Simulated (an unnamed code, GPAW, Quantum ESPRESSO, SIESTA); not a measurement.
# Code comparison for Mn3Ge (Fm-3m, 4 atoms in the cell)

Self-consistent single point.

```yaml
crystal:
  lattice:
    - [0.00000, 2.88244, 2.88244]
    - [2.88244, 0.00000, 2.88244]
    - [2.88244, 2.88244, 0.00000]
  atoms:
    - { symbol: Mn, position: [0.25000, 0.25000, 0.25000], spin: 4.0 }
    - { symbol: Mn, position: [0.75000, 0.75000, 0.75000], spin: 4.0 }
    - { symbol: Mn, position: [0.50000, 0.50000, 0.50000], spin: 4.0 }
    - { symbol: Ge, position: [0.00000, 0.00000, 0.00000] }
```
(The spins are starting values, not results.)

Shared settings, as the unnamed code writes them: kpoints.mp_grid.grid = 7 7 7; scf.occupations.method = fermi_dirac; scf.occupations.width = 0.1 eV. Potentials and cutoffs stand in the table.

| code | model | pressure (GPa) | size of the net moment (μB/atom) | cutoff |
|---|---|---|---|---|
| Quantum ESPRESSO | PBEsol, SSSP 1.1.2 efficiency (PBE) pseudopotentials | -9.95 | 0.26 | 50 Ry |
| SIESTA | GGA PBEsol, numerical atomic orbitals DZP, PseudoDojo PBEsol standard norm-conserving potentials (rewritten from UPF to PSML) | -8.30 | 0.26 | grid 350 Ry |
| GPAW | PBEsol, GPAW PAW datasets PBEsol (made by gpaw-setup) | -8.53 | 0.26 | 850 eV |
| unnamed code | PBEsol, PAW files made with PBE | -10.05 | 0.26 | default |

On the unnamed code's run: the magnetic order is the one reached from the typed start; others were not searched systematically. The parallel starting moments were not kept: the run ended ferrimagnetic, with about -0.85 μB on each of the first two Mn atoms and 2.63 μB on the third, so the small net moment is a partial cancellation.

The spread over the programs that give each value: pressure within 1.75 GPa; size of the net moment within 0.00 μB/atom.

SIESTA uses small atom-centred bases, whose incompleteness enters pressures, forces and empty levels differently from a plane-wave cutoff. The unnamed code's pressure is given at a fixed set of plane waves, as the other plane-wave codes print theirs; with its correction for the finite basis it is -9.77 GPa (the shift of 0.29 GPa shows how far the cutoff is from converged). In the pressure, SIESTA (by 1.65) and GPAW (by 1.42) lie more than 1 GPa from the median of the plane-wave programs.

The starting cell comes from a database of computed structures (which also holds hypothetical and non-ambient phases and stackings), without a prior relaxation at this level.

Left out of this page: Elk and FLEUR (failed or unconverged).

Keys are those of the unnamed code.
